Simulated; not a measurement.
Cu2As (P4/nmm), PBEsol, DFPT electron-phonon coupling, linearised Boltzmann equation. Phonon-limited resistivity 15.7 μΩ·cm at 300 K along z (a = (3.75, 0.00, 0.00) Å; b = (0.00, 3.75, 0.00) Å; c = (0.00, 0.00, 5.83) Å), 21.2 μΩ·cm at 400 K, current-weighted mean free path 8.0 nm, Drude plasma energy 5.57 eV.

Q: What temperature coefficient of resistance follows, and how does it compare with 1/T?

A: (ρ₄₀₀ − ρ₃₀₀)/(100 K × ρ₃₀₀) = 3.50×10⁻³ K⁻¹, against 1/T = 3.33×10⁻³ K⁻¹ for a resistivity proportional to T. It lies higher because phonons are still being populated at 300 K; impurities would add a constant and lower it.

Q: What Drude relaxation time do resistivity and plasma energy imply?

A: ω_p = 8.46e15 s⁻¹, so τ = 1/(ε₀ ω_p² ρ) = 10.0 fs, a damping ħ/τ of 65.5 meV.

Q: Estimate the resistivity of a 80 nm square wire with diffuse walls from ρ ≈ ρ₀(1 + 3ℓ/4d).

A: 1 + 0.75 × 8.0/80 = 1.07, so ρ ≈ 16.9 μΩ·cm and a line 1 μm long has 26.4 Ω. The formula is the free-electron limit for d well above ℓ; grain boundaries add to it.

A metal at this level (no band gap). Only scattering by harmonic phonons is included (no impurities, grain boundaries, electron-electron scattering or thermal expansion). Spin-orbit coupling is left out. The squared frequency of the phonon mode least converged on the k mesh is uncertain by about 16 %. The run warned that the eigensolver left some states short of its tolerance. Halving the electron mesh (24x24x16) moves the resistivity by up to 8 % at 300 K, the mean free path by up to 1 %. Smearing 0.20 eV; phonons on a 4x4x3 q mesh, which this run doesn't test.

Formula and space group known from diffraction (Crystallography Open Database), not checked to be the room-temperature form: Cu2As (P4/nmm).
